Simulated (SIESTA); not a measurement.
Input and output of a self-consistent single point for LuIr₂ (Fd-3m, 6 atoms in the cell) (SIESTA).

Method of the run: GGA PBEsol, numerical atomic orbitals TZP, PseudoDojo PBEsol standard norm-conserving potentials (rewritten from UPF to PSML) run with SIESTA.

The change in words: lattice scaled by 0.98. Reference geometry:
```yaml
crystal:
  lattice:
    - [0.00000, 3.68894, 3.68894]
    - [3.68894, 0.00000, 3.68894]
    - [3.68894, 3.68894, 0.00000]
  atoms:
    - { symbol: Lu, position: [0.75000, 0.75000, 0.75000] }
    - { symbol: Lu, position: [0.50000, 0.50000, 0.50000] }
    - { symbol: Ir, position: [0.12500, 0.62500, 0.12500] }
    - { symbol: Ir, position: [0.12500, 0.12500, 0.12500] }
    - { symbol: Ir, position: [0.62500, 0.12500, 0.12500] }
    - { symbol: Ir, position: [0.12500, 0.12500, 0.62500] }
```

Reference input (self-consistent single point, DFT, GGA PBEsol, numerical atomic orbitals TZP, PseudoDojo PBEsol standard norm-conserving potentials (rewritten from UPF to PSML)): XC.functional = GGA; XC.authors = PBEsol; potentials = PseudoDojo PBEsol standard; PAO.BasisSize = TZP; PAO.EnergyShift = 0.01 Ry; MeshCutoff = 350 Ry; kgrid.MonkhorstPack = 6 6 6; OccupationFunction = FD; ElectronicTemperature = 0.136 eV; MaxSCFIterations = 150; SCF.Mixer.Method = Pulay; SCF.Mixer.Weight = 0.1. This run's input differs from it in these lines:

```diff
@@ -12,5 +12,5 @@
 %block LatticeVectors
-     0.000000000    3.688936000    3.688936000
-     3.688936000    0.000000000    3.688936000
-     3.688936000    3.688936000    0.000000000
+     0.000000000    3.615157000    3.615157000
+     3.615157000    0.000000000    3.615157000
+     3.615157000    3.615157000    0.000000000
 %endblock LatticeVectors
@@ -18,8 +18,8 @@
 %block AtomicCoordinatesAndAtomicSpecies
-    10.456618097   10.456618097   10.456618097  1
-     6.971078731    6.971078731    6.971078731  1
-     5.228309048    1.742769683    5.228309048  2
-     1.742769683    1.742769683    1.742769683  2
-     1.742769683    5.228309048    5.228309048  2
-     5.228309048    5.228309048    1.742769683  2
+    10.247484941   10.247484941   10.247484941  1
+     6.831656628    6.831656628    6.831656628  1
+     5.123742471    1.707914157    5.123742471  2
+     1.707914157    1.707914157    1.707914157  2
+     1.707914157    5.123742471    5.123742471  2
+     5.123742471    5.123742471    1.707914157  2
 %endblock AtomicCoordinatesAndAtomicSpecies
```

The program printed (abridged):

```
        iscf     Eharris(eV)        E_KS(eV)     FreeEng(eV)     dDmax    Ef(eV) dHmax(eV)
   scf:    1   -25763.810140   -25863.842695   -25864.162878  2.707228 -1.053750 20.010588
   scf:    2   -25925.442723   -25902.383459   -25902.693751  0.402642 -1.818556  9.368211
   scf:    3   -25913.611003   -25909.130148   -25909.397242  0.236732 -2.278455  5.039821
   scf:    4   -25912.429298   -25911.914289   -25912.127923  0.467152 -2.943566  2.113938
   scf:    5   -25912.188786   -25912.059416   -25912.277658  0.016014 -2.926547  1.566924
   [... 4 lines left out ...]
   scf:   10   -25912.267844   -25912.267671   -25912.502024  0.000718 -2.913655  0.022531
   scf:   11   -25912.266997   -25912.267380   -25912.502132  0.000546 -2.911883  0.001089
   scf:   12   -25912.267412   -25912.267396   -25912.502132  0.000020 -2.911983  0.000127
   scf:   13   -25912.267396   -25912.267396   -25912.502132  0.000004 -2.911999  0.000136
SCF Convergence by DM+H criterion
max |DM_out - DM_in|         :     0.0000036298
max |H_out - H_in|      (eV) :     0.0001358511
SCF cycle converged after 13 iterations

Using DM_out to compute the final energy and forces

siesta: E_KS(eV) =           -25912.2674

siesta: E_KS - E_eggbox =    -25912.2674

siesta: Atomic forces (eV/Ang):
     1   -0.000029   -0.000029   -0.000029
     2    0.000029    0.000029    0.000029
     3   -0.000000    0.000000   -0.000000
     4    0.000000    0.000000    0.000000
     5    0.000000   -0.000000   -0.000000
     6   -0.000000   -0.000000    0.000000
   Tot   -0.000000   -0.000000    0.000000
   Max    0.000029
   Res    0.000017    sqrt( Sum f_i^2 / 3N )
   Max    0.000029    constrained

   [... lines left out ...]
siesta: FreeEng =    -25912.502132
   [... lines left out ...]
siesta:    -0.129204   -0.000486   -0.000486
siesta:    -0.000486   -0.129204   -0.000486
siesta:    -0.000486   -0.000486   -0.129204

siesta: Cell volume =         94.495578 Ang**3

siesta: Pressure (static):
siesta:                Solid            Molecule  Units
siesta:           0.00140721          0.00140722  Ry/Bohr**3
siesta:           0.12920406          0.12920462  eV/Ang**3
siesta:         207.00772077        207.00862463  kBar
```

The run converged in 13 iterations. Against the reference run the free energy goes up by 69.0 meV/atom and the pressure goes from 2.65 to 20.70 GPa.

The starting cell comes from a database of computed structures (which also holds hypothetical and non-ambient phases and stackings), without a prior relaxation at this level. Its lattice was rescaled by a random factor within 2.5 % of one. For this run, on top of that: lattice scaled by 0.98. Spin polarisation is off. Values carry the incompleteness of an atom-centred basis. With a pressure of about 21 GPa the cell is away from its equilibrium volume at this level.

Cost on one core of a shared machine: roughly 2 min.
